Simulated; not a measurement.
DFT, PBE, plane waves, the program's default PAW files: Al(100) slab of 20 layers, 1x1 (Al20), unrelaxed, 20 atoms. Basis and mesh were picked for this test and aren't claimed converged.

```yaml
cell: 2.86, 2.86, 58.48 Å; 90, 90, 90°
task: single point
k mesh: 14×14×1
hamiltonian.xc: pbe
kind_of_files: paw
scf.occupations.method: fermi_dirac
scf.occupations.width: 0.1 eV
output.forces: true
memory maximum (--max-ram): 2540MiB
accuracy: medium (default)
basis.precision: auto (default)
basis.xc_grid: 2 (default)
scf.eigensolver.kind: auto (default)
scf.mixing.algorithm: auto (default)
scf.mixing.preconditioner: auto (default)
scf.convergence.dr2_threshold: 1e-07 (default)
scf.lower_state_search: light (default)
k-points after symmetry: 36
bands_at_the_start: 50
electrons: 60
plane waves at Γ: 9383
cutoff (eV): 420
FFT grid: 20×20×400
symmetry_operations: 16
```

Hardware: Arm Neoverse V2, 96 cores on 1 socket, no SMT, 1 L3 cache group.

Run on 32 threads, it takes 3.0 s from launch to exit:

```bash
OMP_NUM_THREADS=32 DFT_TIMINGS=1 dft run --backend cpu --threads 32 --max-ram 2540MiB --events-out run.ndjson --runs-dir run.runs --progress --plain run.yaml
```

From its output:

```
precision: basis.precision auto
Crystal: 20 atoms, lattice volume = 479.568 Å³
Basis set: ecut = 420 eV, 9383 PW (Γ), exchange–correlation on 40×40×800 points (8 copies of the dense FFT grid, shifted against one another)
Bands: 50, of which v1, the nominal top of the filled ones, is band 30 counted from 1 (29 counted from 0)
Symmetry: 16 space group operations
k-points: 36 of 196
Initial density: superposition of atomic densities (neutral atoms: chi_scale 0, normalization atom), corrected by the library's trained network
Initial wavefunctions: pseudopotential atomic-orbital guess
Eigensolver: davidson (3 slots)
Real-arithmetic eigensolve: used at every k-point from the start
Memory: 2.23 GiB modelled of 2.25 GiB budget (scf loop, 99 %)
Memory: 1.50 GiB modelled of 2.25 GiB budget (cold-start seed, 66 %)
Memory: 1.95 GiB modelled of 2.25 GiB budget (energy derivatives, 86 %)
all-band conjugate gradients solve this SCF's bands
preconditioner: auto → LDOS
...
── phase timings ───────────────────────
phase                  total
diag                  1.825s
complement_search     0.470s
mixing                0.084s
density               0.083s
forces                0.082s
potential             0.032s
xc_out                0.004s
energy                0.001s
energy_assemble       0.001s
fermi                 0.001s
paw_out               0.000s
hubbard               0.000s
efg                   0.000s
work_function         0.000s
charged_cell          0.000s
Σ                     2.584s
```

Each time is the median wall time of two to five repeats, run one at a time on the otherwise empty machine; start-up is included. Processes are pinned to neighbouring cores unless said otherwise. The times hold for this build (release build for Arm (Neoverse V2), one process with threads). Scratch files lie in a memory file system.

### Question
Read the timing block: which change would cut the largest part, on the same cores and with the result kept within 1.0 meV/atom in energy, 10 meV/Å in forces (largest component)?

### Answer
The largest part is band solves (diag), 61 % of the time from launch to exit. The iterations made 29029 applications of H to a band, on 36 k-points in 3 slots. One change that relieves it (others may too): going from --max-ram 2540MiB to --max-ram 6270MiB, one of the fastest among the values tried that keep the result: 3.0 s to 2.0 s (1.5× as fast). The largest move is in band solves (diag): 1.8 s to 1.2 s. The band solves carry the change: the iterations make 29029 against 29029 applications of H to a band, at 0.063 against 0.04 ms of diag time each. What the program resolved moves too: eigensolver slots from 3 to 30. These two results differ by: energy equal as printed, forces (largest component) equal as printed. Others tried: --max-ram 4640MiB (2.1 s); --max-ram 200GiB (2.2 s); --max-ram 11450MiB (2.2 s); --max-ram 8470MiB (2.2 s); --max-ram 3430MiB (2.3 s); --max-ram 1880MiB (15 s). 1 further setting of this study gave no repeated timing (cut by our limit, run once, or disturbed).

Keys are those of the program.
